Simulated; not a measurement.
System: K2Sn2O3 (I2₁3, No. 199, 14 atoms in the cell; start mp-8624). Method: G0W0@PBEsol+SOC (unnamed code hard PAW, contour deformation, complete-basis limit, spin–orbit shift from PBEsol).

Numerical settings: largest k mesh 6×6×6 (not extrapolated in the mesh).

Cell (relaxed with PBEsol):

Space group I2₁3 (No. 199); a = b = c = 8.3172 Å, α = β = γ = 90.00°

| atom | site | symmetry | x | y | z |
|---|---|---|---|---|---|
| K | 8a | .3. | 0.2397 | 0.2397 | 0.2397 |
| Sn | 8a | .3. | 0.0030 | 0.0030 | 0.0030 |
| O | 12b | 2.. | 0.0227 | 0.5000 | 0.2500 |
(The calculation used a cell of 14 atoms; values per cell refer to that cell.)

Q: What does this level give for the band gap?

A: 
- band gap: 2.05 eV

Note: filled d or f shells below the valence bands can shift G0W0 gaps through exchange with them, which wasn't tested here; spin–orbit coupling enters as the shift of the gap found with a semilocal functional.

A start named mp-… is a Materials Project structure, which need not be a measured phase.
